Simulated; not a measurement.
Cell and atoms of amorphous Ge₃₆S₇₂:

```yaml
crystal:
  lattice:
    - [14.01377, -0.42529, -0.09758]
    - [-0.42529, 13.59382, 0.58096]
    - [-0.09758, 0.58096, 15.00197]
  atoms:
    - { symbol: Ge, position: [0.17576, 0.93979, 0.00738] }
    - { symbol: Ge, position: [0.86585, 0.61269, 0.32310] }
    - { symbol: Ge, position: [0.39358, 0.49198, 0.48744] }
    - { symbol: Ge, position: [0.01753, 0.54047, 0.83277] }
    - { symbol: Ge, position: [0.87693, 0.52131, 0.14916] }
    - { symbol: Ge, position: [0.24108, 0.11868, 0.44769] }
    - { symbol: Ge, position: [0.80063, 0.30734, 0.02378] }
    - { symbol: Ge, position: [0.33353, 0.60832, 0.06724] }
    - { symbol: Ge, position: [0.90836, 0.14952, 0.70840] }
    - { symbol: Ge, position: [0.24234, 0.61403, 0.83541] }
    - { symbol: Ge, position: [0.58928, 0.54504, 0.36794] }
    - { symbol: Ge, position: [0.73725, 0.26914, 0.38745] }
    - { symbol: Ge, position: [0.38961, 0.00468, 0.36293] }
    - { symbol: Ge, position: [0.88249, 0.67872, 0.95231] }
    - { symbol: Ge, position: [0.41342, 0.24459, 0.88609] }
    - { symbol: Ge, position: [0.84220, 0.89096, 0.30107] }
    - { symbol: Ge, position: [0.34049, 0.03409, 0.82290] }
    - { symbol: Ge, position: [0.88352, 0.88742, 0.56196] }
    - { symbol: Ge, position: [0.81076, 0.10554, 0.04429] }
    - { symbol: Ge, position: [0.77487, 0.34227, 0.77962] }
    - { symbol: Ge, position: [0.01195, 0.12528, 0.49800] }
    - { symbol: Ge, position: [0.64915, 0.84593, 0.64387] }
    - { symbol: Ge, position: [0.46551, 0.88143, 0.71034] }
    - { symbol: Ge, position: [0.33780, 0.38740, 0.07566] }
    - { symbol: Ge, position: [0.16671, 0.64912, 0.65267] }
    - { symbol: Ge, position: [0.59235, 0.40512, 0.82451] }
    - { symbol: Ge, position: [0.50509, 0.81776, 0.18648] }
    - { symbol: Ge, position: [0.27301, 0.81232, 0.18664] }
    - { symbol: Ge, position: [0.06475, 0.58445, 0.49193] }
    - { symbol: Ge, position: [0.04947, 0.14451, 0.10805] }
    - { symbol: Ge, position: [0.28404, 0.16624, 0.12887] }
    - { symbol: Ge, position: [0.02586, 0.09623, 0.86839] }
    - { symbol: Ge, position: [0.55612, 0.28213, 0.49404] }
    - { symbol: Ge, position: [0.85160, 0.81758, 0.78978] }
    - { symbol: Ge, position: [0.65780, 0.06907, 0.25821] }
    - { symbol: Ge, position: [0.52265, 0.61339, 0.91739] }
    - { symbol: S, position: [0.16788, 0.54283, 0.38621] }
    - { symbol: S, position: [0.52988, 0.73402, 0.69077] }
    - { symbol: S, position: [0.44976, 0.28658, 0.37819] }
    - { symbol: S, position: [0.45944, 0.51250, 0.05664] }
    - { symbol: S, position: [0.74526, 0.79742, 0.54205] }
    - { symbol: S, position: [0.64963, 0.25311, 0.84638] }
    - { symbol: S, position: [0.90614, 0.12509, 0.17018] }
    - { symbol: S, position: [0.98740, 0.61379, 0.22621] }
    - { symbol: S, position: [0.68917, 0.46387, 0.71085] }
    - { symbol: S, position: [0.11643, 0.70586, 0.78202] }
    - { symbol: S, position: [0.09093, 0.26971, 0.53665] }
    - { symbol: S, position: [0.22436, 0.81761, 0.33112] }
    - { symbol: S, position: [0.39434, 0.28944, 0.18256] }
    - { symbol: S, position: [0.96939, 0.84493, 0.68492] }
    - { symbol: S, position: [0.35702, 0.83466, 0.38795] }
    - { symbol: S, position: [0.01961, 0.60950, 0.97411] }
    - { symbol: S, position: [0.67164, 0.40394, 0.44775] }
    - { symbol: S, position: [0.81749, 0.65431, 0.81356] }
    - { symbol: S, position: [0.86360, 0.07738, 0.84173] }
    - { symbol: S, position: [0.31809, 0.63197, 0.70048] }
    - { symbol: S, position: [0.16575, 0.78154, 0.07844] }
    - { symbol: S, position: [0.32684, 0.98791, 0.97213] }
    - { symbol: S, position: [0.35746, 0.35308, 0.58015] }
    - { symbol: S, position: [0.67074, 0.03713, 0.11565] }
    - { symbol: S, position: [0.87431, 0.06936, 0.57725] }
    - { symbol: S, position: [0.33461, 0.70146, 0.93366] }
    - { symbol: S, position: [0.14706, 0.24721, 0.17609] }
    - { symbol: S, position: [0.55083, 0.96629, 0.59914] }
    - { symbol: S, position: [0.73755, 0.91963, 0.74717] }
    - { symbol: S, position: [0.77548, 0.48828, 0.26640] }
    - { symbol: S, position: [0.89850, 0.29735, 0.40083] }
    - { symbol: S, position: [0.70421, 0.23482, 0.24773] }
    - { symbol: S, position: [0.29553, 0.18330, 0.78103] }
    - { symbol: S, position: [0.78880, 0.63047, 0.06822] }
    - { symbol: S, position: [0.09513, 0.50174, 0.62481] }
    - { symbol: S, position: [0.38132, 0.93592, 0.16862] }
    - { symbol: S, position: [0.17204, 0.46807, 0.86222] }
    - { symbol: S, position: [0.28257, 0.28498, 0.97600] }
    - { symbol: S, position: [0.59971, 0.71803, 0.01652] }
    - { symbol: S, position: [0.36636, 0.67674, 0.19873] }
    - { symbol: S, position: [0.88668, 0.84529, 0.93208] }
    - { symbol: S, position: [0.87340, 0.38121, 0.89078] }
    - { symbol: S, position: [0.90835, 0.56306, 0.46702] }
    - { symbol: S, position: [0.66258, 0.49462, 0.93719] }
    - { symbol: S, position: [0.18103, 0.27200, 0.42955] }
    - { symbol: S, position: [0.83619, 0.28544, 0.65780] }
    - { symbol: S, position: [0.22025, 0.49042, 0.10020] }
    - { symbol: S, position: [0.92519, 0.38134, 0.10745] }
    - { symbol: S, position: [0.65765, 0.16176, 0.48892] }
    - { symbol: S, position: [0.52818, 0.58037, 0.50989] }
    - { symbol: S, position: [0.13029, 0.02304, 0.52587] }
    - { symbol: S, position: [0.28834, 0.60658, 0.44377] }
    - { symbol: S, position: [0.43636, 0.41064, 0.81596] }
    - { symbol: S, position: [0.50168, 0.82415, 0.03320] }
    - { symbol: S, position: [0.50232, 0.05224, 0.84185] }
    - { symbol: S, position: [0.52857, 0.90438, 0.84413] }
    - { symbol: S, position: [0.71033, 0.96463, 0.36503] }
    - { symbol: S, position: [0.10305, 0.95601, 0.87208] }
    - { symbol: S, position: [0.11878, 0.73737, 0.53101] }
    - { symbol: S, position: [0.38351, 0.07275, 0.50026] }
    - { symbol: S, position: [0.49186, 0.31976, 0.62338] }
    - { symbol: S, position: [0.43303, 0.43564, 0.35080] }
    - { symbol: S, position: [0.06582, 0.17114, 0.73297] }
    - { symbol: S, position: [0.76314, 0.72919, 0.32736] }
    - { symbol: S, position: [0.09503, 0.98788, 0.12174] }
    - { symbol: S, position: [0.31199, 0.91892, 0.72079] }
    - { symbol: S, position: [0.95044, 0.89488, 0.43065] }
    - { symbol: S, position: [0.05214, 0.20924, 0.96453] }
    - { symbol: S, position: [0.65991, 0.39154, 0.04584] }
    - { symbol: S, position: [0.50145, 0.09657, 0.28116] }
    - { symbol: S, position: [0.25483, 0.07070, 0.30791] }
    - { symbol: S, position: [0.94755, 0.16760, 0.36153] }
```

Methods: PBE, scalar-relativistic without spin-orbit coupling; r2SCAN, scalar-relativistic without spin-orbit coupling. Neutral PBE cell, which sets geometry, pressure and energy: sampling: a 2×2×2 Γ-centred mesh; Fermi-Dirac width 0.05 eV; no spin polarisation.

The cell was made by melting and quenching with the CHGNet potential and then relaxed with DFT. The hot cell started wider than the set density and was brought back towards it in steps. It is the lowest in DFT energy of 8 quenches. It is a model cell: composition and starting density were chosen by hand, and all elements were melted together. No dispersion term was used. Its density started from a set value of 2.87 and ended at 2.87 g/cm³. Cooling (nominally 170 K/ps over its main leg) ran many orders faster than in experiment, which tends to leave more defects and strain. One small periodic cell is one sample of the glass; other quenches scatter about these values. The volume was held where the preparation left it and the shape relaxed.

Q: Give the pressure, the energy against reference phases and the spacing of the highest filled and lowest empty levels.

A: 
The pressure on a 2×2×2 Γ-centred mesh is 1.27 GPa and the largest force and stress component on that mesh (the relaxation ran on the zone centre alone) is 0.09 eV/Å and 1.3 GPa. The energy relative to GeS2 (I-42d) (lowest mix at this level among the phases computed, not always the ambient ones) is 0.135 eV/atom. The level gap on a 2×2×2 Γ-centred mesh (PBE) comes out as 1.02 eV. The level gap at the zone centre (PBE) comes out as 1.08 eV and the level gap at the zone centre (r2SCAN) comes out as 1.29 eV.

Q: At PBE and the zone centre, how localised are the states just below and above the Fermi level (participation number: the atoms over which a state spreads)?

A: The highest filled state is spread over 16.1 atoms' worth, largest on S92, with weights by element (charge in smoothed Voronoi cells) S 0.78, Ge 0.22. The lowest empty state is spread over 12.5 atoms' worth, largest on Ge18, with weights by element (charge in smoothed Voronoi cells) S 0.64, Ge 0.36.

Both states spread over less than a fifth of the cell's atoms, the lowest empty one over fewer than the highest filled one.

Neighbours within Ge-Ge 2.85 Å, Ge-S 2.76 Å, S-S 2.39 Å count as bonded.
